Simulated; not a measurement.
Start from TiS$_{2}$ in the CdI2 type structure (space group P-3m1, No. 164; layered, stacked along the Cartesian z axis).

```
TiS2
1.0
    3.36059     0.00000     0.00000
   -1.68029     2.91036     0.00000
    0.00000     0.00000     5.52244
Ti S
1 2
Direct
  0.00000   0.00000   0.00000
  0.33333   0.66667   0.25857
  0.66667   0.33333   0.74143
```

The other end (x = 1) is TiSe₂ in the CdI2 type structure (space group P-3m1, No. 164; layered, stacked along the Cartesian z axis): 20.54 Å³/atom, gap zero.

Method: Kohn–Sham DFT with the PBE-D3(BJ) functional, run with PAW and 420 eV plane waves, scalar-relativistic without spin-orbit coupling.

Now apply this change: Se replaces 75.0 % of the S, ordered in a cell of 12 atoms (starting symmetry P2/m) and fully relaxed.

Starting cell:

```yaml
crystal:
  lattice:
    - [-1.73749, 3.00943, 0.00000]
    - [-5.21248, -3.00943, 0.00000]
    - [0.00000, 0.00000, 11.42087]
  atoms:
    - { symbol: Ti, position: [0.00000, 0.00000, 0.00000] }
    - { symbol: Ti, position: [0.00000, 0.00000, 0.50000] }
    - { symbol: Ti, position: [0.50000, 0.50000, 0.00000] }
    - { symbol: Ti, position: [0.50000, 0.50000, 0.50000] }
    - { symbol: S, position: [0.50000, 0.83333, 0.12928] }
    - { symbol: Se, position: [0.50000, 0.83333, 0.62928] }
    - { symbol: Se, position: [0.00000, 0.33333, 0.12928] }
    - { symbol: Se, position: [0.00000, 0.33333, 0.62928] }
    - { symbol: Se, position: [0.00000, 0.66667, 0.37072] }
    - { symbol: Se, position: [0.00000, 0.66667, 0.87072] }
    - { symbol: S, position: [0.50000, 0.16667, 0.37072] }
    - { symbol: Se, position: [0.50000, 0.16667, 0.87072] }
```

Q: How does this affect the mean first-shell distances and deviation of the volume from the linear?

A: The mean first-shell distances amounts to S–Ti 2.402 Å (end compound 2.409 Å), Se–Ti 2.543 Å (end compound 2.540 Å); the deviation of the volume from the linear (Vegard-type) interpolation amounts to +0.3 %.

Each cell is one ordered arrangement of few atoms, which overstates ordering effects compared with a random alloy. Stability against distortions was not tested. All final runs are without spin polarisation. A zero or small gap of TiS2 can be the functional's error rather than a property of the material.
